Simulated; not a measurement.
Start from SnO (space group P4/nmm, No. 129; a = 3.769 Å, c = 4.557 Å; layered, stacked along the Cartesian z axis; relaxed with 0.1 eV smearing). Axes: x, y, z lie along a, b, c of the conventional cell.

The values are results of PBEsol-D3(BJ) (plane waves to 420 eV, PAW, scalar-relativistic without spin-orbit coupling), not measurements.

One thing is altered: the cell is compressed by 3.00 % along z with no lateral relaxation; the atoms relax in the strained cell.

**Question.** Predict the stress tensor and what it implies for the stiffness.

**Answer.** Stress of the strained cell less that of the base (GPa, compression positive):
```
    0.8     0.0     0.0
    0.0     0.8     0.0
    0.0     0.0     2.2
```

Then −Δσ_ii/ε with ε = -0.0300 gives secant stiffness values (nonlinear terms included at this strain): C33 ≈ 72 GPa, C13 ≈ 25 GPa and C23 ≈ 25 GPa.

Whether these cells are dynamically stable was not tested. All final runs are without spin polarisation.

The program is a quantum-chemistry and plane-wave code.
